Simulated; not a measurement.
**Co on the 1x1 (110) surface of rutile TiO2 (cut with top plane O), one in a 2x1 cell, started at the site 'over O at depth 1.2 Å'**

Host crystal: rutile TiO2, with a band gap (PBE, scalar-relativistic without spin-orbit coupling).

Method: PBE (plane waves to 420 eV, PAW).

Set-up: 49 atoms, 12.7 Å thick at the start under the adsorbate; mesh 4x3x1; 0.01 eV smearing; dipole correction on; 24 atoms held, the rest relaxed; start symmetry kept, larger cells not searched; spin-polarised, ending with about 2.8 μB a cell, a value that depends on the mesh; orders that need a larger cell were not tried, no spin-orbit, no U, no dispersion correction. The slab shows no gap over 0.04 eV on its mesh. At the end it is bonded to 3 O + Ti. In PBE this state lies 0.06 eV over the lowest of the starts that converged ('over Ti at depth 1.1 Å').

```yaml
adsorption energy against an atom of hcp Co, ferromagnetic: 2.78 eV
change_of_the_step_from_the_bottom_to_the_top_vacuum_level_against_the_clean_slab: -2.11 eV
energy_released_by_relaxation: 1.44 eV
height of the binding atom over the mean of the host atoms within 0.3 Å of the top one: 1.118 bohr
nearest_host_atoms_of_the_binding_atom: O at 1.87 Å, O at 1.87 Å, O at 2.02 Å
largest_move_of_a_host_atom: 0.34 Å
note: in the relaxation the adsorbate left its starting site by 1.0 Å
```

A negative adsorption energy means that the adsorbate is more stable on the surface than in its reference.
